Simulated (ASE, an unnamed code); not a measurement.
A thermal frame of NiAl (CsCl type), cell Al27Ni27, begun in the crystal structure [in the CHGNet run: it stayed crystalline; mean temperature 1385 K (target 1430 K); density 5.54 g/cm³, volume +6 % from the start crystal's; mean pressure -0.5 GPa against a target of 0], from MD with the machine-learned potential CHGNet 0.3.0 in ASE at 1430 K. Calculation: r2SCAN (plane waves, PAW; the unnamed code).

```
Quantity                                           Value
-----------------  -------------------------------------
plane-wave cutoff                                 500 eV
k-points                      one point, (1/4, 1/4, 1/4)
Fermi-Dirac width                               0.123 eV
spin               not polarised; no spin-orbit coupling
```

A check of the k-sampling: on the last frame of the same run a denser mesh moved the PBE forces by 0.032 eV/Å rms, the static pressure by -0.02 GPa and the free energy by 5 meV/atom.

```xyz
54
Lattice="8.8493 0.0000 0.0000 0.0000 8.8493 0.0000 0.0000 0.0000 8.8493" Properties=species:S:1:pos:R:3 pbc="T T T"
Al     1.5447     1.1667     1.6547
Ni    -0.0546     0.0781     0.5111
Al     1.2701     1.0006     4.6838
Ni    -0.1341    -0.0693     3.3383
Al     1.5588     1.1086     7.7293
Ni     0.1895    -0.7890     6.1798
Al     1.0263     4.3393     1.3503
Ni    -0.3365     2.4780    -0.1235
Al     1.4609     4.2826     4.5224
Ni     0.1708     2.6256     3.0153
Al     1.5927     3.8444     7.7358
Ni     0.1549     2.7810     6.2815
Al     1.3413     7.1716     1.6423
Ni    -0.4426     5.9563     0.5197
Al     1.3819     6.9818     4.6803
Ni    -0.2852     5.6793     3.3216
Al     1.2466     6.5618     7.6705
Ni    -0.0984     5.4442     5.9392
Al     4.1822     0.8825     2.1089
Ni     2.8849    -0.3471     0.1180
Al     3.9697     1.3272     4.6769
Ni     3.1834    -0.6563     3.4875
Al     4.1603     1.1362     7.5368
Ni     2.9391    -0.6264     6.6018
Al     4.4405     4.0815     1.8075
Ni     2.9868     2.4010     0.4227
Al     4.2819     4.0578     4.4442
Ni     2.6237     2.9291     3.0235
Al     4.5445     3.8851     7.7676
Ni     2.9968     2.9421     6.1224
Al     4.4670     6.9761     1.6856
Ni     2.9592     5.6286     0.3470
Al     4.3777     6.8045     4.7928
Ni     2.8966     5.6760     3.1369
Al     4.4610     6.9699     7.8995
Ni     2.8484     5.2507     6.1431
Al     7.3082     0.9565     1.8608
Ni     5.7604    -0.2257     0.2743
Al     7.3407     0.7567     4.8559
Ni     5.7817    -0.1868     3.5084
Al     7.1799     1.2072     7.4872
Ni     5.6539    -0.4948     6.3322
Al     7.0192     4.1660     1.6745
Ni     5.5477     2.3175     0.3900
Al     7.5043     3.6709     4.4374
Ni     5.6745     2.3538     3.2212
Al     7.4890     4.2149     7.5505
Ni     5.9523     2.4441     5.9070
Al     7.1253     7.1703     2.0467
Ni     5.7077     5.3121     0.1732
Al     7.3276     7.2552     4.7296
Ni     5.8533     5.6059     3.4169
Al     7.4411     7.2999     7.6928
Ni     6.1931     5.3373     6.0454
```

### Question
Give the forces on atoms 4, 5, 16, 17, 19, 20, 22, 25, 30, 51 (eV/Å), the static pressure (no kinetic part).

### Answer

| atom | Fx Fy Fz |
|---|---|
| Ni4 | 0.742 -1.981 -1.325 |
| Al5 | -1.551 0.100 -1.194 |
| Ni16 | 0.313 -0.509 -0.788 |
| Al17 | 0.771 0.880 0.234 |
| Al19 | 0.368 0.945 -2.144 |
| Ni20 | 0.120 -0.417 1.733 |
| Ni22 | -1.513 0.389 -0.295 |
| Al25 | -1.068 -0.162 -0.274 |
| Ni30 | -0.278 -1.789 -0.161 |
| Al51 | -0.307 -2.922 0.551 |
- static pressure (no kinetic part) = -4.45 GPa
